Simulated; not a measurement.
```
CELL_PARAMETERS angstrom
      4.21475     0.00000     0.00000
      0.00000     5.95575     0.00000
      0.00000     0.00000    31.58860
ATOMIC_POSITIONS crystal
  Al 0.00000 0.97552 0.99795
  Sb 0.50000 0.23702 0.00147
  Al 0.50000 0.47645 0.07264
  Sb 0.00000 0.73998 0.07070
  Al 0.00000 0.97491 0.14307
  Sb 0.50000 0.23822 0.14398
  Al 0.50000 0.47616 0.21543
  Sb 0.00000 0.73963 0.21543
  Al 0.00000 0.97491 0.28778
  Sb 0.50000 0.23822 0.28688
  Al 0.50000 0.47645 0.35821
  Sb 0.00000 0.73998 0.36016
  Al 0.00000 0.97552 0.43291
  Sb 0.50000 0.23702 0.42938
  In 0.50000 0.50951 0.50256
  As 0.00000 0.77239 0.50099
  In 0.00000 0.01295 0.57236
  As 0.50000 0.27413 0.57368
  In 0.50000 0.51322 0.64461
  As 0.00000 0.77502 0.64388
  In 0.00000 0.01185 0.71543
  As 0.50000 0.27370 0.71543
  In 0.50000 0.51322 0.78625
  As 0.00000 0.77502 0.78697
  In 0.00000 0.01295 0.85850
  As 0.50000 0.27413 0.85717
  In 0.50000 0.50951 0.92829
  As 0.00000 0.77239 0.92987
```

The numbers are results of PBE (plane waves to 420 eV, PAW), not measurements. Spin–orbit coupling is left out; with elements this heavy it can move edges by tenths of an eV. Its k-point mesh 7×5×1, Fermi–Dirac width 0.01 eV.

Problem. This cell holds two materials in layers. Name them, and give its gap.

Solution. A (110) superlattice of 7 layers of AlSb and 7 of InAs (both in the zinc blende type), in-plane lattice that of InP; the cell holds Al7Sb7In7As7.
- strain of bulk AlSb held on this lattice, in plane and along the normal: -4.25 and -4.33 %, then +3.09 %
- strain of bulk InAs held on this lattice, in plane and along the normal: -3.66 and -3.74 %, then +2.90 %
- PBE gap of the superlattice over the mesh and listed points off it: under 0.05 eV, a closing that PBE's small gaps can cause
